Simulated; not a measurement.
A bare wurtzite GaN nanowire along [0001], 12 atoms a period, off equilibrium:

```yaml
crystal:
  lattice:
    - [14.50000, 0.00000, 0.00000]
    - [0.00000, 15.00000, 0.00000]
    - [0.00000, 0.00000, 5.24000]
  atoms:
    - { symbol: Ga, position: [0.38897, 0.43803, 0.00000] }
    - { symbol: N, position: [0.38897, 0.43803, 0.37600] }
    - { symbol: Ga, position: [0.38897, 0.56197, 0.50000] }
    - { symbol: N, position: [0.38897, 0.56197, 0.87600] }
    - { symbol: Ga, position: [0.50000, 0.37606, 0.50000] }
    - { symbol: N, position: [0.50000, 0.37606, 0.87600] }
    - { symbol: Ga, position: [0.50000, 0.62394, 0.00000] }
    - { symbol: N, position: [0.50000, 0.62394, 0.37600] }
    - { symbol: Ga, position: [0.61103, 0.43803, 0.00000] }
    - { symbol: N, position: [0.61103, 0.43803, 0.37600] }
    - { symbol: Ga, position: [0.61103, 0.56197, 0.50000] }
    - { symbol: N, position: [0.61103, 0.56197, 0.87600] }
```

Calculation: PBE (plane waves to 420 eV, PAW). Mesh 1×1×6. No spin polarisation, so a magnetic state wasn't tested. Isolated but for its images some 11 Å away. An idealised model, cut from the bulk lattice. Fermi–Dirac width 0.02 eV.

### Question
What forces act on the atoms (eV/Å, in the order given)?

### Answer
```tsv
atom	Fx	Fy	Fz
Ga1	1.756	1.014	0.995
N2	-0.640	-0.370	-0.995
Ga3	1.756	-1.014	0.995
N4	-0.640	0.370	-0.995
Ga5	0.000	2.028	0.995
N6	0.000	-0.739	-0.995
Ga7	0.000	-2.028	0.995
N8	0.000	0.739	-0.995
Ga9	-1.756	1.014	0.995
N10	0.640	-0.370	-0.995
Ga11	-1.756	-1.014	0.995
N12	0.640	0.370	-0.995
```
